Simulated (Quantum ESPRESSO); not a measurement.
# Parameter sweep on Ba₂ZrO₆ (P4/mmm, 9 atoms in the cell)

```
Ba2ZrO6
1.0
    4.21121     0.00000     0.00000
    0.00000     4.21121     0.00000
    0.00000     0.00000     8.38284
Ba Zr O
2 1 6
Direct
  0.00000   0.00000   0.77494
  0.00000   0.00000   0.22506
  0.50000   0.50000   0.50000
  0.50000   0.50000   0.75066
  0.50000   0.50000   0.24934
  0.00000   0.50000   0.50000
  0.50000   0.00000   0.50000
  0.50000   0.00000   0.00000
  0.00000   0.50000   0.00000
```

Base run A: Quantum ESPRESSO with LDA (PZ), GBRV 1.5 ultrasoft (LDA) pseudopotentials, self-consistent single point.

Its settings: ecutwfc = 40 Ry; ecutrho = 320 Ry; occupations = smearing; smearing = fd; degauss = 0.0099958 Ry; potentials = {Ba: ba_lda_v1.uspp.F.UPF, Zr: zr_lda_v1.uspp.F.UPF, O: o_lda_v1.2.uspp.F.UPF}; K_POINTS = automatic 4 4 2 0 0 0; conv_thr = 1e-10 Ry; mixing_beta = 0.3.

The starting cell comes from a database of computed structures (which also holds hypothetical and non-ambient phases and stackings), without a prior relaxation at this level. In the base run, with a pressure of about -10 GPa the cell is away from its equilibrium volume at this level. Without a gap this mesh is coarse (it stands for a supercell whose shortest vector is 17 Å).

Runs:
- B: ecutwfc: 40 Ry → 55 Ry; ecutrho: 320 Ry → 440 Ry; pseudopotentials: {Ba: ba_lda_v1.uspp.F.UPF, Zr: zr_lda_v1.uspp.F.UPF, O: o_lda_v1.2.uspp.F.UPF} → {Ba: Ba.pbe-spn-kjpaw_psl.1.0.0.UPF, Zr: Zr_pbe_v1.uspp.F.UPF, O: O.pbe-n-kjpaw_psl.0.1.UPF}; input_dft: default → pw91 [PW91]
- C: ecutwfc: 40 Ry → 55 Ry; ecutrho: 320 Ry → 440 Ry; pseudopotentials: {Ba: ba_lda_v1.uspp.F.UPF, Zr: zr_lda_v1.uspp.F.UPF, O: o_lda_v1.2.uspp.F.UPF} → {Ba: Ba.pbe-spn-kjpaw_psl.1.0.0.UPF, Zr: Zr_pbe_v1.uspp.F.UPF, O: O.pbe-n-kjpaw_psl.0.1.UPF}; input_dft: default → wc [Wu-Cohen GGA]
- D: ecutwfc: 40 Ry → 55 Ry; ecutrho: 320 Ry → 440 Ry; pseudopotentials: {Ba: ba_lda_v1.uspp.F.UPF, Zr: zr_lda_v1.uspp.F.UPF, O: o_lda_v1.2.uspp.F.UPF} → {Ba: Ba.pbe-spn-kjpaw_psl.1.0.0.UPF, Zr: Zr_pbe_v1.uspp.F.UPF, O: O.pbe-n-kjpaw_psl.0.1.UPF}; input_dft: default → b86bpbe [B86bPBE]
- E: ecutwfc: 40 Ry → 55 Ry; ecutrho: 320 Ry → 440 Ry; pseudopotentials: {Ba: ba_lda_v1.uspp.F.UPF, Zr: zr_lda_v1.uspp.F.UPF, O: o_lda_v1.2.uspp.F.UPF} → {Ba: Ba.pbe-spn-kjpaw_psl.1.0.0.UPF, Zr: Zr_pbe_v1.uspp.F.UPF, O: O.pbe-n-kjpaw_psl.0.1.UPF}; input_dft: default → vdw-df [vdW-DF]
- F: ecutwfc: 40 Ry → 55 Ry; ecutrho: 320 Ry → 440 Ry; pseudopotentials: {Ba: ba_lda_v1.uspp.F.UPF, Zr: zr_lda_v1.uspp.F.UPF, O: o_lda_v1.2.uspp.F.UPF} → {Ba: Ba.pbe-spn-kjpaw_psl.1.0.0.UPF, Zr: Zr_pbe_v1.uspp.F.UPF, O: O.pbe-n-kjpaw_psl.0.1.UPF}; input_dft: default → vdw-df2 [vdW-DF2]
- G: ecutwfc: 40 Ry → 55 Ry; ecutrho: 320 Ry → 440 Ry; pseudopotentials: {Ba: ba_lda_v1.uspp.F.UPF, Zr: zr_lda_v1.uspp.F.UPF, O: o_lda_v1.2.uspp.F.UPF} → {Ba: Ba.pbe-spn-kjpaw_psl.1.0.0.UPF, Zr: Zr_pbe_v1.uspp.F.UPF, O: O.pbe-n-kjpaw_psl.0.1.UPF}; input_dft: default → vdw-df-cx [vdW-DF-cx]
- H: ecutwfc: 40 Ry → 55 Ry; ecutrho: 320 Ry → 440 Ry; pseudopotentials: {Ba: ba_lda_v1.uspp.F.UPF, Zr: zr_lda_v1.uspp.F.UPF, O: o_lda_v1.2.uspp.F.UPF} → {Ba: Ba.pbe-spn-kjpaw_psl.1.0.0.UPF, Zr: Zr_pbe_v1.uspp.F.UPF, O: O.pbe-n-kjpaw_psl.0.1.UPF}; input_dft: default → vdw-df-obk8 [optB88-vdW]
- I: ecutwfc: 40 Ry → 55 Ry; ecutrho: 320 Ry → 440 Ry; pseudopotentials: {Ba: ba_lda_v1.uspp.F.UPF, Zr: zr_lda_v1.uspp.F.UPF, O: o_lda_v1.2.uspp.F.UPF} → {Ba: Ba.pbe-spn-kjpaw_psl.1.0.0.UPF, Zr: Zr_pbe_v1.uspp.F.UPF, O: O.pbe-n-kjpaw_psl.0.1.UPF}; input_dft: default → vdw-df-ob86 [optB86b-vdW]
- J: ecutwfc: 40 Ry → 55 Ry; ecutrho: 320 Ry → 440 Ry; pseudopotentials: {Ba: ba_lda_v1.uspp.F.UPF, Zr: zr_lda_v1.uspp.F.UPF, O: o_lda_v1.2.uspp.F.UPF} → {Ba: Ba.pbe-spn-kjpaw_psl.1.0.0.UPF, Zr: Zr_pbe_v1.uspp.F.UPF, O: O.pbe-n-kjpaw_psl.0.1.UPF}; input_dft: default → vdw-df2-b86r [rev-vdW-DF2]

```tsv
run	pressure (GPa)	largest force (eV/Å)
A	-10.27	0.997
B	-3.56	0.756
C	-7.23	0.865
D	-2.60	0.717
E	0.13	0.530
F	1.43	0.391
G	-6.49	0.775
H	-4.54	0.663
I	-5.55	0.720
J	-5.20	0.715
```

Run F against A: The pressure goes from -10.27 to 1.43 GPa and the largest force goes from 0.997 to 0.391 eV/Å.

Run H against A: The pressure goes from -10.27 to -4.54 GPa and the largest force goes from 0.997 to 0.663 eV/Å.
